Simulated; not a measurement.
A structure of (Si,Sn) alloy cell Sn3Si5 (diamond start) off equilibrium:

```yaml
crystal:
  lattice:
    - [-0.03009, 5.90648, 5.90731]
    - [5.87722, 0.00000, 5.87722]
    - [5.87455, 5.87372, 0.00267]
  atoms:
    - { symbol: Si, position: [0.02679, 0.98824, 0.99308] }
    - { symbol: Sn, position: [0.00507, 0.99847, 0.49798] }
    - { symbol: Si, position: [0.02679, 0.49189, 0.99308] }
    - { symbol: Si, position: [0.00669, 0.49758, 0.49815] }
    - { symbol: Si, position: [0.47262, 0.01841, 0.99057] }
    - { symbol: Sn, position: [0.48674, 0.99650, 0.52045] }
    - { symbol: Sn, position: [0.47844, 0.51630, 0.98897] }
    - { symbol: Sn, position: [0.48674, 0.49631, 0.52045] }
    - { symbol: Si, position: [0.12339, 0.13443, 0.10775] }
    - { symbol: Si, position: [0.10581, 0.14090, 0.64157] }
    - { symbol: Si, position: [0.09839, 0.63403, 0.13354] }
    - { symbol: Si, position: [0.10581, 0.61173, 0.64157] }
    - { symbol: Sn, position: [0.64776, 0.10323, 0.10883] }
    - { symbol: Si, position: [0.62421, 0.11501, 0.64576] }
    - { symbol: Sn, position: [0.64776, 0.64018, 0.10883] }
    - { symbol: Si, position: [0.65700, 0.61679, 0.60941] }
```

The numbers are results of PBE (plane waves to 420 eV, PAW), not measurements. Scalar-relativistic, without spin–orbit coupling. Its k-point mesh 4×4×4, Fermi–Dirac width 0.01 eV.

Question: What forces act on the atoms (eV/Å, in the order given), and what is the pressure?

Answer: 
```csv
atom,Fx,Fy,Fz
Si1,0.288,-0.454,-0.093
Sn2,0.245,0.027,-0.245
Si3,0.093,-0.454,-0.288
Si4,0.255,-0.049,-0.255
Si5,-0.384,0.387,0.384
Sn6,-0.251,0.085,0.366
Sn7,-0.329,0.560,0.329
Sn8,-0.366,0.085,0.251
Si9,-0.083,0.120,0.083
Si10,-0.371,0.233,0.067
Si11,-0.380,0.382,0.380
Si12,-0.067,0.233,0.371
Sn13,0.645,-0.324,-0.016
Si14,0.192,-0.365,-0.192
Sn15,0.016,-0.324,-0.645
Si16,0.495,-0.140,-0.495
```

Pressure: 0.25 GPa.
